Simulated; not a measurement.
The program is run on In2O3 (Ia-3, 40 atoms in the cell), and the run fails. The aim is a self-consistent single point with DFT, PBE, plane waves, PAW files.

Cell that was meant: a = 8.6740 Å, b = 8.6740 Å, c = 8.6740 Å, α = 109.47°, β = 109.47°, γ = 109.47°.

Part of the input:

Input:
```yaml
  pseudopotentials: { paw: { folder: ./paw }, kind: paw }
scf:
  occupations: { method: cold, width: 0.2 eV }
  max_iter: 4
output:
  forces: true
  eigenvalues: true
```

Output, abridged:

```
SCF iter   1: F=—  HF=-103191.640800 eV  |F-HF|=—  |Δ(HF+E_count)|=         —  Δρ=6.91e-2  dr2=1.94e1  ethr=3.10e-3  ⟨swp⟩=5.0  Hψ=3056  notcnv=0  defer=17
all-band conjugate gradients solve this SCF's bands
preconditioner: auto → Resta (q_TF=auto, 2.571 Å⁻¹)
SCF iter   2: F=—  HF=-103187.702464 eV  |F-HF|=—  |Δ(HF+E_count)|=    3.94e0  S|Δr|=   4.10e-7  Δρ=3.46e-2  dr2=5.52e0  ethr=3.10e-3  ⟨swp⟩=8.0  Hψ=6594  notcnv=0
   [... lines left out ...]
Error: did not converge after 4 iterations: dr2 = 1.79e-2 (threshold 1.00e-7), under the density mixer `msr1`, which `scf.mixing.algorithm: auto` chose by the deck's other keys (type `scf.mixing.algorithm: msr1` to keep it); raise `scf.max_iter`, which need not help a stalled SCF, or adjust the mixing (`scf.mixing`) or, under a smearing, its width (`scf.occupations.width`, in either direction: another width is another result); this SCF holds its density and magnetisation to the symmetry operations that it keeps, and cannot end on a state that breaks one of them: if the state sought breaks one, re-run with `crystal.symmetry.detect: false`, without `crystal.symmetry.time_reversal: [...]
```

Problem. Diagnose the run.

Solution. The fault is an iteration limit that is too low. The loop is cut before its threshold is met, so whatever is printed at the end is not self-consistent. To fix it, raise the limit, or leave it to the default. The run ended unconverged after 4 iterations.

The sound input it was made from differs as follows (other fixes are possible):
```diff
-  max_iter: 4
```

With that input, the run converged in 11 iterations: free energy E − TS (on the zero of these files) -103186.3694 eV; top of the valence band (on the code's own zero) 9.36 eV; gap on the k-point mesh 1.38 eV; pressure 14.71 GPa; largest force (vector length) 0.444 eV/Å (DFT, PBE, plane waves, PAW files).

On the sound input: the starting cell was generated: these elements placed on a structure prototype, without a prior relaxation; it need not be a known phase or ordering of this composition. Its lattice was rescaled by a random factor within 2.5 % of one. With a pressure of about 15 GPa the cell is away from its equilibrium volume at this level. The program's pressure includes its estimate of the finite-basis (Pulay) stress.
